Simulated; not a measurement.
Start from HfO2 in the fluorite structure (space group Fm-3m, No. 225; a = 5.098 Å). Axes: x, y, z lie along the cube axes.

Now apply this change: biaxial strain +0.34 %, plane normal [001], relaxed out of plane (Cartesian); in-plane vectors clamped, the third vector and the atoms free.

Levels (PAW): PBE (420 eV, without spin-orbit coupling); r2SCAN (500 eV, no SOC).

The geometry is relaxed with PBE.

| Property | Value |
|---|---|
| PBE band gap | 3.70 eV |
| PBE gap character | direct at M |

Q: How does going to r2SCAN change the hole mass, band gap and gap character?

A: The hole mass is 0.29 mₑ along k, 2.9 mₑ across (at M); the band gap goes up by 0.49 eV (3.70 eV → 4.19 eV); the gap character stays direct at M.

Single points use the geometry relaxed with PBE. Spin-orbit coupling, missing from the scalar runs, can matter with Hf. Effective masses come from finite differences of ±0.01 Å⁻¹. Along k means along the line from Γ to the band edge. Whether these cells are dynamically stable was not tested. This is not the structure that HfO2 has at room temperature and ambient pressure. k-point labels follow each cell's own Brillouin zone.
